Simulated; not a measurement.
The reference is BeSe in the zinc blende structure (space group F-43m, No. 216; a = 5.178 Å). Axes: x, y, z lie along the cube axes.

Method: PBE (plane waves to 420 eV, PAW, scalar-relativistic without spin-orbit coupling).

One thing is altered: biaxial strain +2.50 %, plane normal [001], relaxed out of plane (Cartesian); in-plane vectors clamped, the third vector and the atoms free.

### Question
How does this affect the energy relative to the base?

### Answer
The energy rises by 8.8 meV/atom.

### Question
Estimate the effect on the out-of-plane strain.

### Answer
The out-of-plane strain is -1.96 %.

No phonon test of stability was made.

The program is an electronic-structure code.
